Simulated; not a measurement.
**A computed series for hypothetical CsCl type MoP: response to strain**

Take MoP in the CsCl type structure (space group Pm-3m, No. 221; a hypothetical phase, not in the database extracts checked; relaxed with 0.1 eV smearing) as the base.

```
CELL_PARAMETERS angstrom
      2.97510     0.00000     0.00000
      0.00000     2.97510     0.00000
      0.00000     0.00000     2.97510
ATOMIC_POSITIONS crystal
  Mo 0.00000 0.00000 0.00000
  P  0.50000 0.50000 0.50000
```

Cartesian axes are those of the cell as printed.

Strains are applied to the cell and any free atomic positions relax; under biaxial strain the out-of-plane vector relaxes too.

Computed with an electronic-structure code, PBEsol, PAW, cutoff 420 eV, spin-orbit coupling left out.

Notes on the quantities. pressure: mean of the normal stresses, compression positive; energy relative to the base: free energy F.

```tsv
case	pressure	energy relative to the base	space group
base	0.0 GPa	0 meV/atom	Pm-3m (No. 221)
biaxial strain −0.80 %, plane normal [001], relaxed out of plane	3.0 GPa	+2.9 meV/atom	P4/mmm (No. 123)
biaxial strain −0.25 %, plane normal [001], relaxed out of plane	0.9 GPa	+0.3 meV/atom	P4/mmm (No. 123)
biaxial strain −2.58 %, plane normal [110], relaxed out of plane	9.6 GPa	+29 meV/atom	Cmmm (No. 65)
isotropic strain −1.47 %	12.5 GPa	+21 meV/atom	Pm-3m (No. 221)
isotropic strain +4.51 %	-24.9 GPa	+164 meV/atom	Pm-3m (No. 221)
uniaxial strain ε_xx = +1.97 %	-4.7 GPa	+7.4 meV/atom	P4/mmm (No. 123)
```

No phonon test of stability was made. The final runs are not spin-polarised. An odd electron count without spin: MoP. The unstrained phase is a metal with a moderate density of states at the Fermi level (about 0.62 states/eV/atom).
